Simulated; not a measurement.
```yaml
crystal:
  lattice:
    - [4.38173, 0.00000, 0.00000]
    - [-2.19087, 3.79469, 0.00000]
    - [0.00000, 0.00000, 64.39186]
  atoms:
    - { symbol: Cd, position: [0.00000, 0.00000, 0.00001] }
    - { symbol: Se, position: [0.00000, 0.00000, 0.04172] }
    - { symbol: Cd, position: [0.66667, 0.33333, 0.05555] }
    - { symbol: Se, position: [0.66667, 0.33333, 0.09722] }
    - { symbol: Cd, position: [0.33333, 0.66667, 0.11109] }
    - { symbol: Se, position: [0.33333, 0.66667, 0.15277] }
    - { symbol: Cd, position: [0.00000, 0.00000, 0.16663] }
    - { symbol: Se, position: [0.00000, 0.00000, 0.20831] }
    - { symbol: Cd, position: [0.66667, 0.33333, 0.22223] }
    - { symbol: Se, position: [0.66667, 0.33333, 0.26393] }
    - { symbol: Cd, position: [0.00000, 0.00000, 0.27776] }
    - { symbol: Se, position: [0.00000, 0.00000, 0.31943] }
    - { symbol: Cd, position: [0.33333, 0.66667, 0.33335] }
    - { symbol: Se, position: [0.33333, 0.66667, 0.37505] }
    - { symbol: Cd, position: [0.00000, 0.00000, 0.38888] }
    - { symbol: Se, position: [0.00000, 0.00000, 0.43056] }
    - { symbol: Cd, position: [0.66667, 0.33333, 0.44442] }
    - { symbol: Se, position: [0.66667, 0.33333, 0.48611] }
    - { symbol: Cd, position: [0.33333, 0.66667, 0.49997] }
    - { symbol: Se, position: [0.33333, 0.66667, 0.54165] }
    - { symbol: Cd, position: [0.00000, 0.00000, 0.55556] }
    - { symbol: Se, position: [0.00000, 0.00000, 0.59727] }
    - { symbol: Cd, position: [0.33333, 0.66667, 0.61109] }
    - { symbol: Se, position: [0.33333, 0.66667, 0.65277] }
    - { symbol: Cd, position: [0.66667, 0.33333, 0.66668] }
    - { symbol: Se, position: [0.66667, 0.33333, 0.70839] }
    - { symbol: Cd, position: [0.33333, 0.66667, 0.72221] }
    - { symbol: Se, position: [0.33333, 0.66667, 0.76389] }
    - { symbol: Cd, position: [0.00000, 0.00000, 0.77776] }
    - { symbol: Se, position: [0.00000, 0.00000, 0.81944] }
    - { symbol: Cd, position: [0.66667, 0.33333, 0.83330] }
    - { symbol: Se, position: [0.66667, 0.33333, 0.87498] }
    - { symbol: Cd, position: [0.33333, 0.66667, 0.88889] }
    - { symbol: Se, position: [0.33333, 0.66667, 0.93060] }
    - { symbol: Cd, position: [0.66667, 0.33333, 0.94442] }
    - { symbol: Se, position: [0.66667, 0.33333, 0.98610] }
```

Calculation: PBE (plane waves to 420 eV, PAW). No spin–orbit coupling; PBE gaps are too small against experiment. Its k-point mesh 9×9×1, Fermi–Dirac width 0.01 eV.

Task: Which polytype is this, and how does it compare with the cubic form?

Result: CdSe 18R (hccchc), stacking ACBACABACBABCBACBC, hexagonality 33 %, space group R3m (a stacking that need not occur in nature); +0.4 meV/atom against 3C, layer spacing over a = 0.8164 (ideal 0.8165).
